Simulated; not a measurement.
# SiS2 under a change: biaxial strain +1.59 %, plane normal [001], relaxed out of plane

Consider SiS₂ (space group Ibam, No. 72; a = 5.8031 Å, b = 9.8918 Å, c = 5.5455 Å; made of chains). Axes: x, y, z lie along a, b, c of the conventional cell.

One thing is altered: tensile biaxial strain of 1.59 % in the plane normal to [001], as in epitaxy on a mismatched substrate; the out-of-plane cell vector and the atoms relax.

All numbers come from Kohn–Sham DFT with the r2SCAN functional, run with PAW and 500 eV plane waves, scalar-relativistic without spin-orbit coupling. k-mesh 8×8×8 (Γ-centred); smearing 0.05 eV (Fermi–Dirac).

- Volume per atom: 27.37 Å³ (base 26.53 Å³)
- Space group: Ibam (No. 72) (base Ibam (No. 72))
- Shortest interatomic distance: 2.134 Å (base 2.134 Å)
- Energy relative to the base (free energy F): +0.4 meV/atom
- Pressure (mean of the normal stresses, compression positive): -1.0 kbar (base 0.0 kbar)
- Band gap: 3.35 eV (base 3.31 eV)
- Gap character: indirect, Σ₀–Γ (22 % along) → k = (1/4, 0, 3/8) in the run's primitive reciprocal basis (base indirect, Σ₀–Γ (22 % along) → k = (3/8, 3/8, -3/8) in the run's primitive reciprocal basis)
- Smallest direct gap: 3.66 eV (base 3.61 eV)
- Out-of-plane strain: -0.02 %
- Ratio −ε⊥/ε∥: 0.01
- Mean in-plane stress (compression positive): -0.2 GPa

Final structure (turned so that z lies along the plane normal):

```xyz
6
Lattice="0.0000 0.0000 -5.5443 -5.8953 0.0000 0.0000 2.9477 5.0246 2.7721" Properties=species:S:1:pos:R:3 pbc="T T T"
S      1.7914     3.8859    -2.7721
S     -1.7914     3.8859     0.0000
S     -1.1563     1.1387    -2.7721
S     -4.7390     1.1387     0.0000
Si    -2.9477     5.0246     1.3861
Si     0.0000     0.0000    -4.1582
```

A biaxial case was relaxed in a doubled cell and then solved in the primitive one. Stability against distortions was not tested. No dispersion term is included, though the crystal is made of layers, chains or molecules, so its spacings can come out too wide.
